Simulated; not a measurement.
Structures of equal composition on the (111) surface of silicon (Si plane on top): (√3x√3)R30° Si adatom at H3; (√3x√3)R30° Si adatom at T4. The slabs share one bottom face, and each structure is named by its start. These are constructed structures in small cells; real faces may alloy, dewet or reconstruct in larger ones, and not all known structures of the face are among them. Slabs of about 13 Å with all that they carry, Fermi-Dirac smearing of 0.025 eV. Bottom of the slabs: F caps. Relaxed from the named starts with such symmetry as they have, on meshes of like density; energies extrapolated to zero smearing; no spin-orbit coupling, no U. Spin-polarised runs, if any, are marked in brackets, and their order is one that fits the cell; the others ran without spin. Where a second, spin-polarised start was run, the lower counts.

The numbers are results of PBE (plane waves to 420 eV, PAW), not measurements.

**Question.** Order them by energy per 1x1 cell (lowest first) at the level PBE.

**Answer.** (√3x√3)R30° Si adatom at T4 (0.000 eV [spin, 0.5 μB a cell], no gap over 0.04 eV on the mesh), (√3x√3)R30° Si adatom at H3 (0.210 eV [spin start, no net moment], no gap over 0.04 eV on the mesh)
